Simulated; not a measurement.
A self-consistent single point of NaMoO2 (R3m, 4 atoms in the cell) with the unnamed code.

Level of theory: LDA (PW92), default PAW files made with PBE (plane waves; the unnamed code).

The change in words: lattice scaled by 0.98; basis.ecutwfc: 420 eV → 145 eV. Reference geometry:
```yaml
crystal:
  lattice:
    - [1.60869, 0.92878, 5.19322]
    - [-1.60869, 0.92878, 5.19322]
    - [0.00000, -1.85756, 5.19322]
  atoms:
    - { symbol: Na, position: [0.50321, 0.50321, 0.50321] }
    - { symbol: Mo, position: [0.00000, 0.00000, 0.00000], spin: 2.0 }
    - { symbol: O, position: [0.26510, 0.26510, 0.26510] }
    - { symbol: O, position: [0.73490, 0.73490, 0.73490] }
```
(The spins are starting values, not results.)

Reference input (self-consistent single point, DFT, LDA (PW92), plane waves, default PAW files made with PBE): basis.ecutwfc = 420 eV; kpoints.mp_grid.grid = 7 7 7; hamiltonian.xc = lda; hamiltonian.pseudopotentials = {kind: paw} (the program's default PAW files); magnetization.spin_polarized = true; scf.occupations.method = fermi_dirac; scf.occupations.width = 0.05 eV. This run's input differs from it in these lines:

Unnamed-code input:
```diff
@@ -2,12 +2,12 @@
   lattice:
-    - [1.60869100, 0.92877800, 5.19322000]
-    - [-1.60869100, 0.92877800, 5.19322000]
-    - [0.00000000, -1.85755700, 5.19322000]
+    - [1.57651700, 0.91020200, 5.08935600]
+    - [-1.57651700, 0.91020200, 5.08935600]
+    - [0.00000000, -1.82040600, 5.08935600]
   atoms:
-    - { symbol: Na, position_ang: [-0.00000000, -0.00000050, 7.83982513] }
+    - { symbol: Na, position_ang: [-0.00000000, -0.00000101, 7.68302923] }
     - { symbol: Mo, position_ang: [0.00000000, 0.00000000, 0.00000000], spin: 2.0 }
-    - { symbol: O, position_ang: [0.00000000, -0.00000027, 4.13015229] }
-    - { symbol: O, position_ang: [-0.00000000, -0.00000073, 11.44950771] }
+    - { symbol: O, position_ang: [0.00000000, -0.00000053, 4.04754956] }
+    - { symbol: O, position_ang: [0.00000000, -0.00000147, 11.22051844] }
 basis:
-  ecutwfc: 420.0
+  ecutwfc: 145.0
 kpoints:
```

Output, abridged:

```
SCF iter   1: F=—  HF=-7355.734686 eV  |F-HF|=—  |Δ(HF+E_count)|=         —  Δρ=1.96e-1 (↑1.96e-1 ↓1.69e-1)  dr2=4.27e1  dr2_m=8.99e-1  M=-0.043 μB ∫|m|=0.065 μB  β_m=0.30  ethr=3.10e-3  ⟨swp⟩=4.9  Hψ=7783  notcnv=0
Mixer restart at iter 1: flushing history
all-band conjugate gradients solve this SCF's bands
preconditioner: auto → Kerker (q_TF=auto, 2.628 Å⁻¹)
spin=Collinear: Kerker preconditioning applied to the charge; magnetization (m = ρ↑ − ρ↓) channel mixes plain (no charge-response kernel on spin).
   [... lines left out ...]
SCF iter  11: F=—  HF=-7333.437831 eV  |F-HF|=—  |Δ(HF+E_count)|=   6.93e-8  Δρ=4.30e-6 (↑3.61e-6 ↓4.30e-6)  dr2=5.41e-8  dr2_m=4.29e-10  M=0.813 μB ∫|m|=0.813 μB  β_m=1.00  ethr=2.36e-9  ⟨swp⟩=2.1  Hψ=2686  notcnv=0  defer=1
SCF iter  12: F=-7333.437831 eV  HF=-7333.437831 eV  |F-HF|=7.15e-9  |Δ(HF+E_count)|=   5.44e-9  Δρ=1.98e-6 (↑1.98e-6 ↓1.83e-6)  dr2=9.46e-9  dr2_m=3.40e-11  M=0.813 μB ∫|m|=0.813 μB  ethr=1.55e-10  ⟨swp⟩=1.9  Hψ=5227  notcnv=0
SCF 1 converged in 12 iterations: F = -7333.437831 eV  dr2 = 9.46e-9
Crystal: 4 atoms, lattice volume = 43.818 Å³
Initial density: read from a saved state, or passed on in memory by an earlier SCF of this step, an earlier step, the calling program or the single point that …
Starting moments: Σ|m| = 2 μB on 1 of 4 sites; this step starts from the density that it was given
Initial wavefunctions: those read from a saved state, or passed on in memory by an earlier step or the calling program
iter 1 solved again at ethr=2.69e-11 eV; its pass at ethr=2.86e-6 eV (dr2=9.42e-9 eV) is discarded
SCF iter   1: F=—  HF=-7333.437831 eV  |F-HF|=—  |Δ(HF+E_count)|=         —  Δρ=1.98e-6 (↑1.98e-6 ↓1.83e-6)  dr2=9.42e-9  dr2_m=3.38e-11  M=0.813 μB ∫|m|=0.813 μB  ethr=2.69e-11  ⟨swp⟩=1.0  Hψ=9982  notcnv=0
   [... lines left out ...]
preconditioner: auto → Kerker (q_TF=auto, 2.628 Å⁻¹)
spin=Collinear: Kerker preconditioning applied to the charge; magnetization (m = ρ↑ − ρ↓) channel mixes plain (no charge-response kernel on spin).
Absolute magnetization: 0.8131 μB (∫|ρ↑−ρ↓|, with the PAW one-centre terms)
Free energy (F): -7333.437831 eV
Fermi energy:    14.209204 eV
   [... lines left out ...]
  atom   4  O     -0.00000000    -0.00000037     5.64405287
--- Stress (GPa, compression-positive) ---
       60.181364       0.000000      -0.000000
        0.000000      60.181364       0.000002
       -0.000000       0.000002      24.803451
  P = ⅓ Tr σ = 48.3887 GPa (483.887 kbar)
  The stress holds the Pulay correction. Without it, at fixed plane waves, as pw.x and ABINIT print it: P = -811.6160 GPa
```

The run converged in 16 iterations. Against the reference run the free energy goes up by 21.9 eV/atom, the pressure goes from -15.28 to 48.39 GPa, the largest force goes from 0.441 to 5.644 eV/Å and the size of the net moment goes from 0.06 to 0.20 μB/atom.

The starting cell comes from a database of computed structures (which also holds hypothetical and non-ambient phases and stackings), without a prior relaxation at this level. Its lattice was rescaled by up to half a per cent. One atom was moved a little off its site on purpose. For this run, on top of that: lattice scaled by 0.98. The moments shrank to a small part of their start, a low-spin state that need not be the lowest. The forces computed at this cutoff exceed 1 eV/Å. The unnamed code's pressure includes its estimate of the finite-basis (Pulay) stress. Without the estimate this run gives -811.62 GPa. The cutoff of 145 eV lies far below the reference run's 420 eV, so the basis is badly unconverged: the jumps in energy, pressure and force are mostly basis error, not the effect of the 2% compression, and the change in moment can't be put down to compression either. With so large a Pulay term, the corrected pressure isn't reliable.
